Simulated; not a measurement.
## How the polycrystal shear modulus of GaAsO4 (P3₁21, No. 152) moves with the method

No measured value is used here.

| level (code) | value (GPa) | cell (Å³/atom) |
|---|---|---|
| LDA | 19.7 | 13.04 |
| PBE | (withheld) | 14.64 |
| PBEsol | 20.8 | 13.83 |

### Question
Complete the blanks.

### Answer

- PBE, value (GPa): 22.2

LDA, PBE, PBEsol: the relaxation could not lower the start's symmetry, so the cell can be a saddle point above a distorted one. Each level is taken at its own relaxed cell. The program's density-functional and Hartree–Fock values are scalar-relativistic unless marked +SOC, with PAW data made under PBE.
